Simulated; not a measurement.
## A computed series for BAs: response to strain

Take BAs in the zinc blende structure (space group F-43m, No. 216) as the base.

```
BAs
1.0
    0.00000     2.38395     2.38395
    2.38395     0.00000     2.38395
    2.38395     2.38395     0.00000
B As
1 1
Direct
  0.00000   0.00000   0.00000
  0.25000   0.25000   0.25000
```

Cartesian axes are those of the cell as printed.

Strains are applied to the cell and any free atomic positions relax; under biaxial strain the out-of-plane vector relaxes too.

Calculations: PBEsol, PAW, 420 eV (no spin-orbit coupling).

Candidates:
(a) biaxial strain +2.50 %, plane normal [111], relaxed out of plane
(b) biaxial strain −2.08 %, plane normal [111], relaxed out of plane
(c) biaxial strain −1.25 %, plane normal [111], relaxed out of plane

Question: Order them by out-of-plane strain, lowest first.

Answer: (a) biaxial strain +2.50 %, plane normal [111], relaxed out of plane (-0.56 %), (c) biaxial strain −1.25 %, plane normal [111], relaxed out of plane (+0.31 %), (b) biaxial strain −2.08 %, plane normal [111], relaxed out of plane (+0.52 %)

Stability against distortions was not tested.
